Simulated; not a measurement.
**CsPbCl₃ (Amm2, No. 38, 10 atoms in the cell; start mp-1539667): smallest direct gap on the k points sampled by level of theory**

No measured value is used here.

| level (code) | value (eV) |
|---|---|
| dielectric-dependent PBEsol hybrid | 3.53 |
| HSE06 | 2.96 |
| PBE0 | 3.61 |

Computed values are for a static lattice. Levels without +SOC have no spin–orbit coupling; where heavier elements are present it shifts gaps, mostly down, and can invert bands.  Values are at the PBEsol cell. The program's density-functional and Hartree–Fock values are scalar-relativistic unless marked +SOC, with PAW data made under PBE.

A start named mp-… is a Materials Project structure, which need not be a measured phase.

The program is a first-principles code.
